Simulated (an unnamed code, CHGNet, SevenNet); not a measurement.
## GaSe (P-6m2, No. 187): properties by level of theory

```json
[
 {"level (code)": "CHGNet 0.3.0", "equilibrium lattice constant a (Å)": "3.827", "lattice parameter c (Å)": "16.140"},
 {"level (code)": "CHGNet-r²SCAN", "equilibrium lattice constant a (Å)": "3.779", "lattice parameter c (Å)": "15.978"},
 {"level (code)": "SevenNet-0", "equilibrium lattice constant a (Å)": "3.821", "lattice parameter c (Å)": "17.393"},
 {"level (code)": "SevenNet-l3i5", "equilibrium lattice constant a (Å)": "3.820", "lattice parameter c (Å)": "17.392"},
 {"level (code)": "LDA (unnamed code)", "equilibrium lattice constant a (Å)": "3.714", "lattice parameter c (Å)": "15.639"},
 {"level (code)": "r²SCAN+rVV10 (unnamed code)", "equilibrium lattice constant a (Å)": "3.755", "lattice parameter c (Å)": "16.064"}
]
```

Caveats: GaSe is layered, so c depends on weak forces between layers. CHGNet 0.3.0 and both SevenNet models were trained on PBE and PBE+U data, which have no dispersion term. LDA has no dispersion term either, though it tends to give short spacings of layers, chains or molecules (LDA). The unnamed code's density-functional and Hartree–Fock values are scalar-relativistic unless marked +SOC, with PAW data made under PBE.

Static lattice: no zero-point or thermal effects.

The unnamed code is a quantum-chemistry and plane-wave program.
